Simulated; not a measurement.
SiC (I-4m2), PBE with spin-orbit coupling, rigid bands: Condition of this run: uniaxial stress along [001] of -15 GPa (compression positive) (the target of the relaxation). band gap 1.10 eV, N_c = 1.00e19 cm⁻³ and N_v = 9.36e19 cm⁻³ at 300 K, conductivity masses along z (a = (0.00, 2.16, 2.27) Å; b = (2.16, 0.00, 2.27) Å; c = (2.16, 2.16, 0.00) Å) of 0.254 mₑ (electrons) and 0.702 mₑ (holes). Take k_BT = 0.02585 eV.

Problem. What thermal injection velocity √(2k_BT/πm) limits a ballistic channel along the direction named?

Solution. 1.07e7 cm/s for electrons and 6.42e6 cm/s for holes, a ratio of √(m_h/m_e) = 1.66, for dilute carriers.

Problem. What built-in voltage has an abrupt junction with N_A = 1e17 and N_D = 1e18 cm⁻³, all dopants ionised?

Solution. V_bi = E_g/e − (k_BT/e) ln(N_c N_v/(N_A N_D)) = 1.10 − 0.02585 × 9.14 = 0.86 V. It follows the computed gap one for one.

Problem. Find the intrinsic carrier density and the intrinsic Fermi level.

Solution. n_i = √(N_c N_v) exp(−E_g/2k_BT) = 3.06e19 × exp(−21.27) = 1.8e10 cm⁻³. The level lies (k_BT/2) ln(N_v/N_c) = 29 meV from mid-gap (positive towards the conduction band). Each 0.1 eV added to the gap lowers n_i by a factor of 6.9.

Rigid, parabolic bands with the computed gap; masses take one relaxation time for all states. Geometry: cell and atoms relaxed with PBEsol.
